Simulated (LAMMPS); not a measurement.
Impacts of Si atoms on a fresh (001) slab of C (diamond structure) at 300 K, 0° from the normal (azimuth 0°), up to 40 at each energy; slab depth and time followed grow with the energy.

Model: classical MD, pair style tersoff/zbl, file SiC.tersoff.zbl; code LAMMPS.

| energy (eV) | mean depth of stopped ions (Å) |
|---|---|
| 100 | 0.410 |
| 200 | 2.39 |
| 500 | 5.26 |
| 1000 | 9.22 |

Problem. Fit a power law, ln y = a + b ln x, to these rows (x is the first column, y the second) and predict the run at x = 750.

Solution. Least squares gives a = -6.4307 and b = 1.285. At x = 750 the fit predicts 7.96 Å. The run itself gave 8.0 ± 0.5 Å, so the fit is 0.95 % low, within the run's error. This agreement is by chance: the rows do not follow one power law. The fit runs well below the row at 200 eV and well above that at 1000 eV, pulled by the 100 eV row, where many ions stop at or above the old surface and the mean depth is close to zero.

Caution: the (001) face starts bulk-cut, without dimer rows.

Caution: depths under zero lie above the old surface, the extra atoms can include the ion, and sites are counted after a short relaxation.

Caution: no electronic stopping, which lengthens ranges.
